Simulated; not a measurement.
Structure of amorphous In₁₂Ga₆Zn₆O₃₃ (periodic cell):

```xyz
57
Lattice="9.4022 0.0000 0.0000 0.0000 9.4022 0.0000 0.0000 0.0000 9.4022" Properties=species:S:1:pos:R:3 pbc="T T T"
In     5.4025     9.1107     7.0867
In     8.1162     1.6316     5.7934
In     4.5003     5.6778     8.3334
In     9.2865     2.4980     0.8306
In     7.8887     5.5420     2.6498
In     1.9391     0.8848     5.8084
In     3.0541     7.0070     5.6670
In     4.5041     7.0412     2.2617
In     7.7847     4.5001     7.9599
In     2.6919     8.9497     0.3896
In     6.3556     0.6954     0.4953
In     5.1171     0.7982     3.6931
Ga     4.7009     2.8239     6.4358
Ga     9.3623     6.2364     5.4849
Ga     8.9229     8.3841     7.9445
Ga     5.8871     3.8537     0.8463
Ga     3.2593     2.6704     1.1909
Ga     1.0720     3.5287     3.7404
Zn     4.2982     4.2063     3.5956
Zn     5.9706     5.9067     5.4850
Zn     1.1992     6.0697     8.7420
Zn     1.4079     3.9076     6.9490
Zn     7.8712     8.9332     2.8999
Zn     1.2096     7.8549     3.0233
O      7.2313     2.8182     0.0385
O      0.1497     0.4156     6.8822
O      0.9846     7.9739     9.0492
O      1.2148     4.8967     5.0097
O      4.4569     0.2581     8.9012
O      0.4425     4.2423     8.8748
O      5.8509     8.6553     2.3215
O      7.1727     8.8181     8.3171
O      3.5715     6.8407     0.4331
O      4.1838     3.8201     0.0517
O      5.5414     4.4643     6.7852
O      7.6868     6.0333     4.6808
O      8.9079     7.3268     2.4225
O      4.9898     2.0033     1.8072
O      2.8546     2.5425     6.7872
O      8.2665     0.7511     1.4291
O      2.5614     5.6951     7.3059
O      8.8745     6.5366     7.2685
O      4.2883     6.1138     4.1826
O      6.0991     1.6441     6.8468
O      5.8675     4.9437     2.4147
O      9.0754     3.8362     2.5086
O      7.0893     0.3802     4.4841
O      0.6739     1.8454     4.4492
O      2.8676     8.5443     2.5020
O      4.9848     7.1215     6.7302
O      6.5077     5.4677     9.2849
O      8.7299     3.4987     6.4354
O      3.7392     9.2186     5.4297
O      2.6345     3.6638     2.6787
O      1.1564     7.6781     5.0166
O      1.8624     1.5817     0.6841
O      4.7225     2.6407     4.5753
```

These are PBE, scalar-relativistic without spin-orbit coupling (plane waves to 420 eV, PAW) values and carry that method's errors.

It comes from a melt-quench run on a machine-learned potential (CHGNet), relaxed afterwards by DFT. O atoms were pushed apart under 1.9 Å during the dynamics, to hinder bonds among them. The hot cell started wider than the set density and was brought back towards it in steps. It is the lowest in DFT energy of 2 quenches. It is a model cell: composition and starting density were chosen by hand, and all elements were melted together. No dispersion term was used. A short ab initio anneal came between quench and relaxation. Its density started from a set value of 5.43 and ended at 5.43 g/cm³. The simulated quench (nominally 340 K/ps over its main leg) is rapid and tends to freeze in more defects than a deposited or slowly cooled glass has. One small periodic cell is one sample of the glass; other quenches scatter about these values. The volume was held where the preparation left it, at a PBE pressure of -1.7 GPa (tension). Stress components on the final sampling reach 5.2 GPa.

Cut-offs for bonds: In-In 3.12 Å, In-Ga 2.90 Å, In-Zn 2.90 Å, In-O 2.66 Å, Ga-Ga 2.68 Å, Ga-Zn 2.68 Å, Ga-O 2.44 Å, Zn-Zn 2.68 Å, Zn-O 2.48 Å, O-O 1.58 Å. Two cations that share two anions don't count as bonded, nor two that share one unless they lie closer than In-In 3.04 Å, In-Ga 2.82 Å, In-Zn 2.82 Å, Ga-Ga 2.61 Å, Ga-Zn 2.61 Å, Zn-Zn 2.61 Å.

Task: Give the coordination numbers, mean bond lengths and angles.

Result: 
```json
{
 "Mean coordination of In by anions": "5.08 (2 with 4, 7 with 5, 3 with 6)",
 "Mean coordination of Ga by anions": "4.17 (5 with 4, 1 with 5)",
 "Mean coordination of Zn by anions": "4.00 (1 with 3, 4 with 4, 1 with 5)",
 "Mean coordination of O": "3.33 (22 with 3, 11 with 4)",
 "Mean In-O bond": "2.195 Å (spread 0.112 Å, 61 counted)",
 "Mean Ga-O bond": "1.907 Å (spread 0.081 Å, 25 counted)",
 "Mean Zn-O bond": "2.029 Å (spread 0.114 Å, 24 counted)",
 "Bond angle at In": "mean 106.3°, spread 28.1°",
 "Bond angle at Ga": "mean 108.8°, spread 16.5°",
 "Bond angle at Zn": "mean 107.4°, spread 19.6°",
 "Bond angle at O": "mean 111.9°, spread 15.7°"
}
```

Task: List the pairs of like atoms that count as bonded by the rules above.

Result: There are none by these rules.

Task: What Bader charges do the atoms carry, from a run on the zone centre alone?

Result: Means (range): In +1.81 e (+1.76 to +1.87), Ga +1.82 e (+1.79 to +1.84), Zn +1.24 e (+1.19 to +1.26), O -1.21 e (-1.26 to -1.16).
| atom | charge (e) |
|---|---|
| In1 | +1.81 |
| In2 | +1.82 |
| In3 | +1.87 |
| In4 | +1.84 |
| In5 | +1.80 |
| In6 | +1.76 |
| In7 | +1.80 |
| In8 | +1.77 |
| In9 | +1.79 |
| In10 | +1.82 |
| In11 | +1.84 |
| In12 | +1.80 |
| Ga13 | +1.83 |
| Ga14 | +1.82 |
| Ga15 | +1.84 |
| Ga16 | +1.79 |
| Ga17 | +1.82 |
| Ga18 | +1.83 |
| Zn19 | +1.25 |
| Zn20 | +1.25 |
| Zn21 | +1.24 |
| Zn22 | +1.26 |
| Zn23 | +1.24 |
| Zn24 | +1.19 |
| O25 | -1.23 |
| O26 | -1.22 |
| O27 | -1.21 |
| O28 | -1.24 |
| O29 | -1.21 |
| O30 | -1.21 |
| O31 | -1.20 |
| O32 | -1.23 |
| O33 | -1.19 |
| O34 | -1.25 |
| O35 | -1.24 |
| O36 | -1.23 |
| O37 | -1.17 |
| O38 | -1.24 |
| O39 | -1.21 |
| O40 | -1.19 |
| O41 | -1.21 |
| O42 | -1.26 |
| O43 | -1.21 |
| O44 | -1.21 |
| O45 | -1.21 |
| O46 | -1.24 |
| O47 | -1.19 |
| O48 | -1.21 |
| O49 | -1.19 |
| O50 | -1.21 |
| O51 | -1.20 |
| O52 | -1.16 |
| O53 | -1.20 |
| O54 | -1.26 |
| O55 | -1.21 |
| O56 | -1.21 |
| O57 | -1.23 |
